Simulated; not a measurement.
A periodic model of liquid or glassy (it is in mid-quench) alumina (Al24O36): The frame is taken from the quench, at a set temperature of 1350 K (mean kinetic temperature of the ramp that ends there 1448 K), run with the CHGNet potential and a short-range wall. O atoms were pushed apart under 1.9 Å during the dynamics, to hinder bonds among them. The volume is set by the preparation, not predicted. It is a model cell: composition and starting density were chosen by hand, and all elements were melted together. The stretch lasted under a few ps.

```
CELL_PARAMETERS angstrom
      8.80724     0.00000     0.00000
      0.00000     8.80724     0.00000
      0.00000     0.00000     8.80724
ATOMIC_POSITIONS crystal
  Al 0.89394 0.86684 0.37896
  Al 0.30410 0.59709 0.17852
  Al 0.61312 0.49154 0.08453
  Al 0.27209 0.86864 0.36965
  Al 0.11347 0.14435 0.27990
  Al 0.25308 0.82432 0.98325
  Al 0.84426 0.29329 0.48980
  Al 0.78223 0.03537 0.74237
  Al 0.57337 0.72870 0.90075
  Al 0.03324 0.50217 0.64818
  Al 0.57681 0.76963 0.30716
  Al 0.26686 0.31368 0.52154
  Al 0.82684 0.39047 0.85012
  Al 0.73994 0.17677 0.21636
  Al 0.26332 0.43558 0.85855
  Al 0.09937 0.12484 0.90479
  Al 0.76114 0.77075 0.65437
  Al 0.41533 0.23185 0.11157
  Al 0.96374 0.54202 0.24139
  Al 0.39340 0.00128 0.71470
  Al 0.55466 0.08577 0.45541
  Al 0.86956 0.87546 0.03512
  Al 0.38618 0.64023 0.58983
  Al 0.11291 0.87214 0.65012
  O  0.16071 0.09163 0.10004
  O  0.46778 0.95617 0.32681
  O  0.41819 0.65769 0.38220
  O  0.31386 0.46677 0.65605
  O  0.77108 0.26743 0.69571
  O  0.41265 0.15302 0.57761
  O  0.81107 0.39708 0.16759
  O  0.43564 0.88916 0.87913
  O  0.87562 0.57706 0.76153
  O  0.91965 0.49132 0.45947
  O  0.76976 0.94366 0.22562
  O  0.32642 0.84925 0.57813
  O  0.14040 0.49358 0.22044
  O  0.67097 0.23367 0.41200
  O  0.91276 0.92224 0.63566
  O  0.05332 0.83540 0.93965
  O  0.07454 0.29125 0.58612
  O  0.75408 0.84630 0.85878
  O  0.26412 0.79033 0.17823
  O  0.62906 0.97007 0.63900
  O  0.56808 0.69908 0.12249
  O  0.59934 0.17176 0.08336
  O  0.89501 0.09449 0.90913
  O  0.93017 0.18339 0.32239
  O  0.17986 0.01628 0.76551
  O  0.29235 0.23670 0.34509
  O  0.63669 0.51496 0.89256
  O  0.34709 0.26208 0.92543
  O  0.09188 0.92668 0.39499
  O  0.52217 0.71946 0.70497
  O  0.73743 0.73650 0.44866
  O  0.15163 0.67170 0.66905
  O  0.29638 0.61208 0.96626
  O  0.06666 0.39054 0.85321
  O  0.44830 0.42013 0.19299
  O  0.92716 0.71649 0.18196
```

Level of theory: PBE, scalar-relativistic without spin-orbit coupling (plane waves to 420 eV, PAW). Sampling: the zone centre alone; Fermi-Dirac width 0.1 eV; no spin polarisation.

**Question.** What static pressure (without the ions' kinetic part) does the frame have on this sampling and cutoff?

**Answer.** -4.16 GPa

**Question.** Predict the force on each atom.

**Answer.** 
```
atom     Fx     Fy     Fz
----  -----  -----  -----
Al1   -0.80  -1.34  -2.30
Al2    0.79  -3.07   0.31
Al3    0.56  -1.23   2.81
Al4    4.71  -1.52  -0.71
Al5    1.53   1.03   0.69
Al6   -1.38  -0.71  -1.21
Al7    2.73   1.90   1.27
Al8    0.75   3.32   2.57
Al9   -0.50   0.21  -0.77
Al10  -1.08   0.29   0.00
Al11   0.37   1.19   1.00
Al12   0.30  -1.92   2.00
Al13   0.20   2.35  -1.13
Al14   2.18   0.93   0.13
Al15   0.29   0.39   1.06
Al16  -0.79   1.30   1.60
Al17  -1.96  -2.88   1.00
Al18  -1.18   1.18   0.33
Al19  -3.09  -2.89   1.94
Al20   0.40  -0.60  -0.52
Al21  -1.67  -0.97   2.55
Al22   2.56  -1.28  -0.60
Al23  -0.96   2.19   0.21
Al24   0.28  -1.84   0.84
O25    0.57   0.29  -1.02
O26    0.61  -0.63   0.31
O27   -0.72  -0.19   0.63
O28    0.98  -2.49  -0.84
O29    0.85  -1.39  -0.57
O30   -1.14   0.73   1.63
O31   -1.72   1.07  -1.71
O32   -2.29   0.90   2.83
O33   -0.53   0.15  -1.84
O34   -0.07  -0.25  -0.78
O35    0.45   1.66  -0.25
O36   -1.85   2.22  -1.54
O37    2.70  -0.67   0.14
O38   -0.30  -0.67  -1.78
O39    0.47  -1.20  -2.56
O40    0.42   0.79   0.56
O41    0.50   0.41  -1.02
O42   -1.39  -0.76   1.80
O43    0.05   1.59   1.53
O44   -0.87   1.33  -2.11
O45    0.99  -0.95  -1.64
O46   -0.23  -0.12   0.16
O47   -0.08   0.44   0.71
O48   -1.25  -0.22   0.59
O49    2.43   1.17  -1.00
O50   -1.77  -1.72  -2.70
O51    0.30  -0.77   1.13
O52   -1.13   0.38  -0.41
O53   -1.82   1.12   0.66
O54    3.28  -2.70  -0.66
O55    0.30   1.82  -0.37
O56   -1.29   0.27  -1.49
O57    0.92  -0.62  -0.47
O58   -1.00  -1.37   0.57
O59    0.86   1.19  -2.01
O60   -1.49   3.13   0.49
```
(forces in eV/Å)
